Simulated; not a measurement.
Subject: the energy of the reaction as written. Reaction: cell B → cell A + 1/2 O2 (gas). The sign is products less reactants.

Cell A: a periodic cell of Al2O3 (corundum, R-3c) with one neutral oxygen vacancy, composition Al48O71, 80.1 Å² in cross-section and 13.1 Å long, its in-plane vectors held at the host's; spin state with PBE: run without spin, k-point mesh 3×3×2.
```xyz
119
Lattice="9.6175 0.0000 0.0038 -4.8087 8.3290 -0.0038 0.0051 -0.0030 13.1188" Properties=species:S:1:pos:R:3 pbc="T T T"
Al     0.0000    -0.0010     1.9376
Al     2.4057     1.3891     2.4341
Al     0.0010     2.7745     0.2451
Al    -0.0052     2.7757     4.1221
Al     2.3986     1.3740     6.3030
Al     0.0009     2.7777     6.8020
Al    -0.0045     0.0001     4.6183
Al    -0.0006    -0.0042     8.4996
Al     0.0029     2.7722    10.6847
Al     0.0045    -0.0067    11.1806
Al     2.4012     1.3725     9.0011
Al     2.4107     1.3862    12.8699
O      3.3350    -0.0018     3.2805
O      3.8765     1.3874     1.0926
O     -1.6702     2.8880     3.2765
O      1.6688     2.6621     1.0927
O      0.7363     1.2753     3.2810
O      1.6688     0.1128     1.0926
O      0.9497     1.3954     7.6501
O      1.4800     2.7758     5.4748
O      3.1442     0.1284     7.6540
O     -0.7344     4.0504     5.4622
O     -0.7369     1.5030     5.4672
O     -1.4667     2.7714    12.0227
O      1.4757    -0.0088     9.8387
O      0.7415     1.4956    12.0236
O     -0.7286     1.2712     9.8341
O      0.7430     4.0445    12.0205
O      1.6787     2.8749     9.8358
Al    -2.4057     4.1633     1.9379
Al    -0.0003     5.5511     2.4304
Al    -2.4041     6.9397     0.2439
Al    -2.4062     6.9378     4.1197
Al     0.0031     5.5520     6.3104
Al    -2.4015     6.9346     6.8007
Al    -2.4091     4.1601     4.6208
Al    -2.3985     4.1642     8.4956
Al    -2.3958     6.9334    10.6820
Al    -2.3982     4.1601    11.1756
Al     0.0278     5.5417     8.9920
Al     0.0067     5.5458    12.8685
O      0.9315     4.1621     3.2796
O      1.4723     5.5502     1.0913
O      5.5435     7.0537     3.2786
O     -0.7360     6.8264     1.0900
O     -1.6681     5.4378     3.2772
O     -0.7360     4.2757     1.0906
O     -1.4641     5.5513     7.6486
O     -0.9329     6.9419     5.4662
O      0.7482     4.2697     7.6459
O     -3.1436     8.2109     5.4616
O      0.7410     6.8260     7.6505
O     -3.1400     5.6656     5.4630
O     -3.8700     6.9359    12.0217
O     -0.9231     4.1604     9.8348
O     -1.6614     5.6614    12.0219
O     -3.1340     5.4362     9.8356
O     -1.6619     8.2126    12.0193
O     -0.7281     7.0506     9.8331
Al     4.8077    -0.0007     1.9401
Al     7.2100     1.3870     2.4356
Al     4.8079     2.7762     0.2466
Al     4.8125     2.7781     4.1432
Al     7.1960     1.4032     6.3120
Al     4.7246     2.7785     6.8613
Al     4.8099    -0.0031     4.6193
Al     4.8157    -0.0021     8.5021
Al     4.8159     2.7712    10.6863
Al     4.8170    -0.0084    11.1820
Al     7.2172     1.3869     8.9937
Al     7.2181     1.3835    12.8736
O      3.3354     8.3291     3.2784
O      8.6853     1.3870     1.0953
O      3.1420     2.8892     3.2825
O      6.4759     2.6613     1.0940
O      5.5417     1.2739     3.2836
O      6.4763     0.1116     1.0947
O      5.7341     1.3910     7.6582
O      6.2701     2.7807     5.4670
O      7.9502     0.1159     7.6555
O      4.0631     4.0551     5.4688
O      7.9515     2.6629     7.6536
O      4.0609     1.4995     5.4683
O      3.3417     2.7739    12.0215
O      6.2856    -0.0026     9.8418
O      5.5493     1.4960    12.0244
O      4.0745     1.2779     9.8293
O      5.5519     4.0466    12.0265
O      6.4849     2.8862     9.8416
Al     2.4057     4.1631     1.9386
Al     4.8081     5.5511     2.4330
Al     2.4051     6.9384     0.2436
Al     2.4037     6.9404     4.1247
Al     4.8100     5.5512     6.3123
Al     2.4074     6.9422     6.8047
Al     2.4025     4.1645     4.6178
Al     2.4545     4.0891     8.4428
Al     2.4092     6.9310    10.6795
Al     2.4102     4.1650    11.1609
Al     4.8130     5.5494     8.9917
Al     4.8139     5.5477    12.8710
O      5.7391     4.1653     3.2815
O      6.2814     5.5515     1.0936
O      0.7353     7.0527     3.2776
O      4.0725     6.8268     1.0917
O      3.1391     5.4397     3.2776
O      4.0729     4.2768     1.0926
O      3.3455     5.5534     7.6480
O      3.8767     6.9413     5.4647
O      5.5472     4.2822     7.6560
O      1.6664     8.2181     5.4655
O      5.5512     6.8315     7.6520
O      1.6677     5.6675     5.4625
O      0.9380     6.9347    12.0238
O      3.8909     4.1545     9.8353
O      3.1483     5.6611    12.0226
O      1.6837     5.4287     9.8371
O      3.1451     8.2115    12.0231
O      4.0784     7.0507     9.8373
```

Cell B: the perfect supercell of Al2O3 (corundum, R-3c), composition Al48O72, 3.87 g/cm³, with a, b and their angle held at the host's PBE values; spin state with PBE: run without spin, k-point mesh 3×3×2.
```xyz
120
Lattice="9.6175 0.0000 0.0000 -4.8087 8.3290 0.0000 0.0000 0.0000 13.1234" Properties=species:S:1:pos:R:3 pbc="T T T"
Al     0.0000     0.0000     1.9410
Al     2.4044     1.3882     2.4335
Al     0.0000     2.7763     0.2463
Al     0.0000     2.7763     4.1282
Al     2.4044     1.3882     6.3154
Al     0.0000     2.7763     6.8080
Al     0.0000     0.0000     4.6208
Al     0.0000     0.0000     8.5027
Al     0.0000     2.7763    10.6899
Al     0.0000     0.0000    11.1825
Al     2.4044     1.3882     8.9952
Al     2.4044     1.3882    12.8772
O      3.3366     0.0000     3.2809
O      3.8765     1.3882     1.0936
O     -1.6683     2.8896     3.2809
O      1.6683     2.6631     1.0936
O      0.7361     1.2749     3.2809
O      1.6683     0.1132     1.0936
O      0.9322     1.3882     7.6553
O      1.4721     2.7763     5.4681
O      3.1404     0.1132     7.6553
O     -0.7361     4.0512     5.4681
O      3.1404     2.6631     7.6553
O     -0.7361     1.5014     5.4681
O     -1.4721     2.7763    12.0298
O      1.4721     0.0000     9.8426
O      0.7361     1.5014    12.0298
O     -0.7361     1.2749     9.8426
O      0.7361     4.0512    12.0298
O      1.6683     2.8896     9.8426
Al    -2.4044     4.1645     1.9410
Al     0.0000     5.5527     2.4335
Al    -2.4044     6.9408     0.2463
Al    -2.4044     6.9408     4.1282
Al     0.0000     5.5527     6.3154
Al    -2.4044     6.9408     6.8080
Al    -2.4044     4.1645     4.6208
Al    -2.4044     4.1645     8.5027
Al    -2.4044     6.9408    10.6899
Al    -2.4044     4.1645    11.1825
Al     0.0000     5.5527     8.9952
Al     0.0000     5.5527    12.8772
O      0.9322     4.1645     3.2809
O      1.4721     5.5527     1.0936
O      5.5448     7.0541     3.2809
O     -0.7361     6.8276     1.0936
O     -1.6683     5.4394     3.2809
O     -0.7361     4.2777     1.0936
O     -1.4721     5.5527     7.6553
O     -0.9322     6.9408     5.4681
O      0.7361     4.2777     7.6553
O     -3.1404     8.2157     5.4681
O      0.7361     6.8276     7.6553
O     -3.1404     5.6659     5.4681
O     -3.8765     6.9408    12.0298
O     -0.9322     4.1645     9.8426
O     -1.6683     5.6659    12.0298
O     -3.1404     5.4394     9.8426
O     -1.6683     8.2157    12.0298
O     -0.7361     7.0541     9.8426
Al     4.8087     0.0000     1.9410
Al     7.2131     1.3882     2.4335
Al     4.8087     2.7763     0.2463
Al     4.8087     2.7763     4.1282
Al     7.2131     1.3882     6.3154
Al     4.8087     2.7763     6.8080
Al     4.8087     0.0000     4.6208
Al     4.8087     0.0000     8.5027
Al     4.8087     2.7763    10.6899
Al     4.8087     0.0000    11.1825
Al     7.2131     1.3882     8.9952
Al     7.2131     1.3882    12.8772
O      3.3366     8.3290     3.2809
O      8.6853     1.3882     1.0936
O      3.1404     2.8896     3.2809
O      6.4770     2.6631     1.0936
O      5.5448     1.2749     3.2809
O      6.4770     0.1132     1.0936
O      5.7410     1.3882     7.6553
O      6.2809     2.7763     5.4681
O      7.9492     0.1132     7.6553
O      4.0727     4.0512     5.4681
O      7.9492     2.6631     7.6553
O      4.0727     1.5014     5.4681
O      3.3366     2.7763    12.0298
O      6.2809     0.0000     9.8426
O      5.5448     1.5014    12.0298
O      4.0727     1.2749     9.8426
O      5.5448     4.0512    12.0298
O      6.4770     2.8896     9.8426
Al     2.4044     4.1645     1.9410
Al     4.8087     5.5527     2.4335
Al     2.4044     6.9408     0.2463
Al     2.4044     6.9408     4.1282
Al     4.8087     5.5527     6.3154
Al     2.4044     6.9408     6.8080
Al     2.4044     4.1645     4.6208
Al     2.4044     4.1645     8.5027
Al     2.4044     6.9408    10.6899
Al     2.4044     4.1645    11.1825
Al     4.8087     5.5527     8.9952
Al     4.8087     5.5527    12.8772
O      5.7410     4.1645     3.2809
O      6.2809     5.5527     1.0936
O      0.7361     7.0541     3.2809
O      4.0727     6.8276     1.0936
O      3.1404     5.4394     3.2809
O      4.0727     4.2777     1.0936
O      3.3366     5.5527     7.6553
O      3.8765     6.9408     5.4681
O      5.5448     4.2777     7.6553
O      1.6683     8.2157     5.4681
O      5.5448     6.8276     7.6553
O      1.6683     5.6659     5.4681
O      0.9322     6.9408    12.0298
O      3.8765     4.1645     9.8426
O      3.1404     5.6659    12.0298
O      1.6683     5.4394     9.8426
O      3.1404     8.2157    12.0298
O      4.0727     7.0541     9.8426
```

Reference: an isolated O2 molecule (triplet) in a box of 11 × 11 × 13 Å.

All numbers come from an electronic-structure code, plane waves with PAW, the program's default PAW set, cutoff 420 eV, 500 eV for r2SCAN. The structures are at rest with PBE, within the held lattices; other levels are single points on them. HSE06 runs on coarser k-point meshes, mended by the PBE difference between the two meshes. Neutral cells; Fermi-Dirac smearing of at most 0.05 eV in the solids, energies taken to zero width. The lattices are those relaxed with PBE or held as stated, so at other levels the solids can be strained, which adds to the spread. Larger cells are relaxed from a start prepared with the learned potential CHGNet, on a coarser mesh till forces fall under 0.03 eV/Å, which some starts already meet. A dispersion term (D3(BJ), or D4 for r2SCAN) was computed beside these levels and is taken off wherever the name lacks it. The PAW files were made for PBE and serve at the other functionals too. Space groups of crystals are read within 0.01 Å. No zero-point or thermal terms. No structure search was made; lower ones may exist. Values are for these cell sizes. Cell A has symmetry C2 within 0.02 Å and got no random move, so less symmetric positions, which may lie lower, weren't tried. Cell B has symmetry R-3c within 0.02 Å and got no random move, so less symmetric positions, which may lie lower, weren't tried.

Q: Give the value at the level r2SCAN.

A: 7.49 eV, for cell B → cell A + 1/2 O2 (gas).

Q: How does the value move with the functional?

A: 
```csv
Method,value (eV),less r2SCAN
PBE,6.72,-0.77
HSE06,7.17,-0.32
```

The levels shown span 0.77 eV, from PBE (6.72) to r2SCAN (7.49).
